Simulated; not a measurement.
A structure of (Si)3/(Ge)1 zinc blende (001) superlattice on Ge off equilibrium:

```yaml
crystal:
  lattice:
    - [4.07765, 0.00000, 0.00000]
    - [0.00000, 4.07765, 0.00000]
    - [0.00000, 0.00000, 10.76300]
  atoms:
    - { symbol: Si, position: [0.00000, 0.00000, 0.00000] }
    - { symbol: Si, position: [0.50000, 0.00000, 0.12214] }
    - { symbol: Si, position: [0.50000, 0.50000, 0.24428] }
    - { symbol: Si, position: [0.00000, 0.50000, 0.36643] }
    - { symbol: Si, position: [0.00000, 0.00000, 0.48857] }
    - { symbol: Si, position: [0.50000, 0.00000, 0.61071] }
    - { symbol: Ge, position: [0.50000, 0.50000, 0.73857] }
    - { symbol: Ge, position: [0.00000, 0.50000, 0.87214] }
```

Level of theory: PBE (plane waves to 420 eV, PAW). Spin–orbit coupling is left out. Its k-point mesh 8×8×3, Fermi–Dirac width 0.01 eV.

What forces act on the atoms (eV/Å, in the order given), and what is the pressure?


```tsv
atom	Fx	Fy	Fz
Si1	0.000	0.000	0.006
Si2	0.000	0.000	-0.039
Si3	0.000	0.000	0.001
Si4	0.000	0.000	-0.001
Si5	0.000	0.000	0.039
Si6	0.000	0.000	-0.006
Ge7	0.000	0.000	-0.075
Ge8	0.000	0.000	0.075
```

Pressure: -4.00 GPa.
